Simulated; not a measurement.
Take AlP in the zinc blende structure (space group F-43m, No. 216; a = 5.470 Å) as the base. Axes: x, y, z lie along the cube axes.

Now apply this change: a pure shear with ε_yz = ε_zy = 0.0354; the atoms relax in the strained cell.

Levels (PAW, earlier PAW set): PBEsol (420 eV, no spin-orbit coupling); r2SCAN (500 eV, no spin-orbit coupling).

The geometry is relaxed with PBEsol.

| Quantity | Result |
|---|---|
| PBEsol width of the top valence band | 3.17 eV |
| PBEsol lowest conduction level above the VBM at special points | X 0.90 eV; T 1.11 eV; Σ₀ 1.64 eV; F₂ 1.64 eV |
| PBEsol gap character | indirect, Γ → X |
| PBEsol smallest direct gap | 2.58 eV |

With r2SCAN at the same geometry, the width of the top valence band grows by 0.04 eV (3.17 eV → 3.21 eV); the lowest conduction level above the VBM at special points becomes X 1.33 eV; T 1.56 eV; Σ₀ 2.09 eV; F₂ 2.09 eV (PBEsol: X 0.90 eV; T 1.11 eV; Σ₀ 1.64 eV; F₂ 1.64 eV); the gap character stays indirect, Γ → X; the smallest direct gap rises by 0.69 eV (2.58 eV → 3.27 eV).

Single points use the geometry relaxed with PBEsol. No phonon test of stability was made. k-point labels follow each cell's own Brillouin zone.
